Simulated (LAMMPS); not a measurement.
One boundary with several potentials: a symmetric tilt boundary about [001] in Ni (fcc), boundary plane (520) of one grain on (5-20) of the other, Σ29.

The levels:
- EAM-type CuNi.eam.alloy: classical force field (static), pair style eam/alloy, file CuNi.eam.alloy (LAMMPS); Onat and Durukanoglu, J Phys Cond Matt, 26, 035404 (2014)
- EAM-type NiAlH_jea.eam.alloy: classical force field (static), pair style eam/alloy, file NiAlH_jea.eam.alloy (LAMMPS); Moody and Baskes, Modell Sim Mater Sci Eng, 3, 289-307 (1995)
- EAM-type smf7: classical force field (static), pair style eam, the elements' _smf7.eam files (smf7) (LAMMPS); Foiles, Phys Rev B 32, 7685 (1985)
- EAM-type universal-3 set of Foiles, Baskes and Daw: classical force field (static), pair style eam, the elements' _u3.eam files (universal-3 set of Foiles, Baskes and Daw) (LAMMPS); Foiles et al, Phys Rev B, 33, 7983 (1986)

| potential | energy | excess volume | lattice constant |
|---|---|---|---|
| EAM-type CuNi.eam.alloy | 1.27 J/m² | 0.37 Å | 3.520 Å |
| EAM-type NiAlH_jea.eam.alloy | 1.24 J/m² | 0.44 Å | 3.520 Å |
| EAM-type smf7 | 1.54 J/m² | 0.39 Å | 3.520 Å |
| EAM-type universal-3 set of Foiles, Baskes and Daw | 1.45 J/m² | 0.41 Å | 3.520 Å |
